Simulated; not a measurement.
Base system: SrO in the rock salt structure (space group Fm-3m, No. 225; a = 5.1949 Å). Axes: x, y, z lie along the cube axes.

All numbers come from PBE (PAW, no spin-orbit coupling).

Base values:

| Property | Value |
|---|---|
| Volume per atom | 17.52 Å³ |
| Valence-band top at Γ | 0.00, 0.00, 0.00 eV |

Perturbation: tensile biaxial strain of 2.50 % in the plane normal to [001], as in epitaxy on a mismatched substrate; the out-of-plane cell vector and the atoms relax.

Problem. What does the calculation give for the volume per atom and valence-band top at Γ after the change?

Solution. The volume per atom grows by 0.64 Å³ (17.52 Å³ → 18.16 Å³); the valence-band top at Γ (three highest levels, from the VBM) changes from 0.00, 0.00, 0.00 eV to 0.00, -0.11, -0.11 eV.

The levels and masses belong to the bands next to the band gap. Whether these cells are dynamically stable was not tested.
